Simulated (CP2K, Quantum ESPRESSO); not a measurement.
A Quantum ESPRESSO input for a self-consistent single point of Sr2Sb (I4/mmm, 6 atoms in the cell) (DFT, PBEsol, plane waves, GBRV 1.5 ultrasoft (PBESOL) pseudopotentials):

```fortran
&CONTROL
  calculation = 'scf',
  prefix = 'run',
  outdir = './work',
  pseudo_dir = './',
  tprnfor = .true.,
  tstress = .true.,
/
&SYSTEM
  ibrav = 0,
  nat = 6,
  ntyp = 2,
  ecutwfc = 40,
  ecutrho = 200,
  occupations = 'smearing',
  smearing = 'fermi-dirac',
  degauss = 0.0073499,
/
&ELECTRONS
  conv_thr = 1.0d-10,
/
ATOMIC_SPECIES
Sr    87.6200  sr_pbesol_v1.uspp.F.UPF
Sb   121.7600  sb_pbesol_v1.4.uspp.F.UPF
CELL_PARAMETERS {angstrom}
  -2.5296300000     2.5296300000     8.9254760000
   2.5296300000    -2.5296300000     8.9254760000
   2.5296300000     2.5296300000    -8.9254760000
ATOMIC_POSITIONS {crystal}
Sr    0.0000000000    0.5000000000    0.5000000000
Sr    0.5000000000    0.0000000000    0.5000000000
Sr    0.3219100000    0.3219100000    0.0000000000
Sr    0.6780900000    0.6780900000    0.0000000000
Sb    0.1346700000    0.1346700000    0.0000000000
Sb    0.8653300000    0.8653300000    0.0000000000
K_POINTS {automatic}
4 4 4  0 0 0
```

Q: Translate this input to CP2K.

A: This is the input that was run; spellings and numerical settings could be chosen otherwise.

```
&GLOBAL
  PROJECT scf
  RUN_TYPE ENERGY_FORCE
  PRINT_LEVEL MEDIUM
&END GLOBAL
&FORCE_EVAL
  METHOD Quickstep
  STRESS_TENSOR ANALYTICAL
  &DFT
    BASIS_SET_FILE_NAME BASIS_MOLOPT_UZH
    POTENTIAL_FILE_NAME POTENTIAL_UZH
    &QS
      METHOD GPW
      EPS_DEFAULT 1E-10
    &END QS
    &MGRID
      CUTOFF 500
      REL_CUTOFF 50
      NGRIDS 5
    &END MGRID
    &SCF
      SCF_GUESS ATOMIC
      EPS_SCF 1E-6
      MAX_SCF 100
      ADDED_MOS 9
      &DIAGONALIZATION
        ALGORITHM STANDARD
      &END DIAGONALIZATION
      &MIXING
        METHOD BROYDEN_MIXING
        ALPHA 0.2
        NBUFFER 12
        BETA 1.5
      &END MIXING
      &SMEAR ON
        METHOD FERMI_DIRAC
        ELECTRONIC_TEMPERATURE [K] 1160.45
      &END SMEAR
    &END SCF
    &KPOINTS
      SCHEME MACDONALD 4 4 4 0.125 0.125 0.125
    &END KPOINTS
    &XC
      &XC_FUNCTIONAL
        &PBE
          PARAMETRIZATION PBESOL
        &END PBE
      &END XC_FUNCTIONAL
    &END XC
    &PRINT
      &MO
        EIGENVALUES T
        OCCUPATION_NUMBERS T
        NDIGITS 8
        FILENAME mo
        &EACH
          QS_SCF 0
        &END EACH
        ADD_LAST NUMERIC
      &END MO
      &MULLIKEN ON
      &END MULLIKEN
    &END PRINT
  &END DFT
  &SUBSYS
    &CELL
      A 9.61572600 0.00000000 0.00000000
      B 6.95382400 6.64127300 0.00000000
      C -8.28477500 -3.32063600 3.57743700
      PERIODIC XYZ
    &END CELL
    &COORD
      Sr      -0.66547550     1.66031850     1.78871850
      Sr       0.66547550    -1.66031800     1.78871850
      Sr       5.33390384     2.13789219     0.00000000
      Sr      11.23564616     4.50338081     0.00000000
      Sb       2.23142130     0.89438023     0.00000000
      Sb      14.33812870     5.74689277     0.00000000
    &END COORD
    &KIND Sr
      BASIS_SET DZVP-MOLOPT-PBE-GTH-q10
      POTENTIAL GTH-PBE-q10
    &END KIND
    &KIND Sb
      BASIS_SET DZVP-MOLOPT-PBE-GTH-q5
      POTENTIAL GTH-PBE-q5
    &END KIND
  &END SUBSYS
  &PRINT
    &FORCES ON
    &END FORCES
    &STRESS_TENSOR ON
    &END STRESS_TENSOR
  &END PRINT
&END FORCE_EVAL
```

Basis settings and potentials, where a program has them, do not carry over. This input uses DFT PBEsol, GPW, DZVP-MOLOPT-PBE-GTH basis, GTH-PBE potentials (POTENTIAL_UZH).

The starting cell comes from a database of computed structures (which also holds hypothetical and non-ambient phases and stackings), without a prior relaxation at this level. Its lattice was rescaled by a random factor within 2.5 % of one.
